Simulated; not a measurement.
# Step by step: energy of the reaction between neutral defects in Cu (fcc, Fm-3m)

This concerns the energy of the reaction between neutral defects in Cu (fcc, Fm-3m). Reaction: cell B + cell C → cell A + 8 Cu (fcc). A negative value means that the right-hand side lies lower.

A: a supercell of 8 sites of Cu (fcc, Fm-3m) with one empty Cu site amid 12 Cu; H off the lattice sites (5 Cu at 1.84–1.85 Å); the closest two of these centres are 1.8 Å apart; spin state with PBE: run without spin.

B: a supercell of 8 sites of Cu (fcc, Fm-3m) with H off the lattice sites (6 Cu at 1.84 Å); spin state with PBE: run without spin.

C: a supercell of 8 sites of Cu (fcc, Fm-3m) with one empty Cu site amid 12 Cu; spin state with PBE: run without spin.

Setting: static, neutral cells (PAW) whose structures rest at the PBE level. The program runs with its PAW set soft_1. Other levels take these structures. The lattices are those relaxed with PBE, so at other levels the solids can be strained, which adds to the spread. A dispersion term (D3(BJ), or D4 for r2SCAN) was computed beside these levels and is taken off wherever the name lacks it. Cell A has symmetry I4mm and got no random move, so less symmetric positions, which may lie lower, weren't tried. Cell B has symmetry Fm-3m and got no random move, so less symmetric positions, which may lie lower, weren't tried. Cell C has symmetry Fm-3m and got no random move, so less symmetric positions, which may lie lower, weren't tried.

Total energies of the cells in eV, at zero smearing width. They compare only within one column; the weights balance every element.

```tsv
cell	atoms	weight	PBE	PBEsol
A: Cu:H_i + V_Cu	8	+1	-46390.98179	-46135.71670
B: Cu:H_i	9	−1	-53016.83908	-52725.53182
C: Cu:V_Cu	7	−1	-46375.31242	-46120.01786
Cu (fcc)	8	+1	-53001.47695	-52710.11244
```

PBE: (-46390.98179) − (-53016.83908) − (-46375.31242) + (-53001.47695) = -0.307 eV.

PBEsol: (-46135.71670) − (-52725.53182) − (-46120.01786) + (-52710.11244) = -0.279 eV.

What follows from the PBE value: Per mole of the reaction as written, -0.307 eV × 96.485 = -29.6 kJ.
